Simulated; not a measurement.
Given:

End structure of a constructed model of the (100) surface of rock-salt TiN, top plane replaced by VO (bottom of the slab: a bare face, its two planes held):

```yaml
crystal:
  lattice:
    - [3.00301, 0.00000, 0.00000]
    - [0.00000, 3.00301, 0.00000]
    - [0.00000, 0.00000, 27.00000]
  atoms:
    - { symbol: N, position: [0.00000, 0.00000, 0.30472] }
    - { symbol: Ti, position: [0.50000, 0.50000, 0.30472] }
    - { symbol: N, position: [0.50000, 0.50000, 0.38336] }
    - { symbol: Ti, position: [0.00000, 0.00000, 0.38336] }
    - { symbol: N, position: [0.00000, 0.00000, 0.46246] }
    - { symbol: Ti, position: [0.50000, 0.50000, 0.46127] }
    - { symbol: N, position: [0.50000, 0.50000, 0.54015] }
    - { symbol: Ti, position: [0.00000, 0.00000, 0.54093] }
    - { symbol: N, position: [0.00000, 0.00000, 0.61818] }
    - { symbol: Ti, position: [0.50000, 0.50000, 0.61811] }
    - { symbol: O, position: [0.50000, 0.50000, 0.70331] }
    - { symbol: V, position: [0.00000, 0.00000, 0.68984] }
```

Model: 12-atom slab, 10.5 Å thick at the start with caps and adatoms (thin: gaps and levels are the slab's own), 12x12x1 mesh, Fermi-Dirac 0.1 eV, dipole correction, 4 atoms held, the rest relaxed; held to the start's symmetry, so lower structures may exist; spin-polarised, ending with about 1.2 μB a cell; orders that need a larger cell were not tried, no spin-orbit, no U. It is one candidate, not shown to be the stable structure of the face.

### Question
What is the computed work function of the top face (PBE)?

### Answer
2.78 eV
